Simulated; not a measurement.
Take ZnO in the wurtzite structure (space group P6_3mc, No. 186; a = 3.2796 Å, c = 5.2933 Å) as the base. Axes: x lies along a and z along c of the hexagonal cell.

Calculations: DFT with PBE, PAW potentials and a 420 eV plane-wave cutoff, no SOC.

Strains are applied to the cell and any free atomic positions relax; under biaxial strain the out-of-plane vector relaxes too; under stress the whole cell relaxes.

One change was made to it. Results:

| quantity | base | after |
|---|---|---|
| valence-band top at Γ (three highest levels, from the VBM) | 0.00, 0.00, -0.08 eV | 0.00, 0.00, -0.07 eV |
| band gap | 0.74 eV | 0.69 eV |

Q: Which of these changes matches the shifts?
A) isotropic strain +1.20 %
B) uniaxial strain ε_yy = +3.63 %
C) biaxial strain +3.58 %, plane normal [001], relaxed out of plane
D) uniaxial stress, 0.5 GPa compression along z
E) isotropic strain −0.28 %

A: A, isotropic strain +1.20 %. For comparison, the valence-band top at Γ in the other runs: uniaxial stress, 0.5 GPa compression along z gives 0.00, 0.00, -0.08 eV; isotropic strain −0.28 % gives 0.00, 0.00, -0.08 eV; uniaxial strain ε_yy = +3.63 % gives 0.00, -0.09, -0.09 eV; biaxial strain +3.58 %, plane normal [001], relaxed out of plane gives 0.00, 0.00, -0.04 eV.

Stability under load was not tested beyond the relaxation.
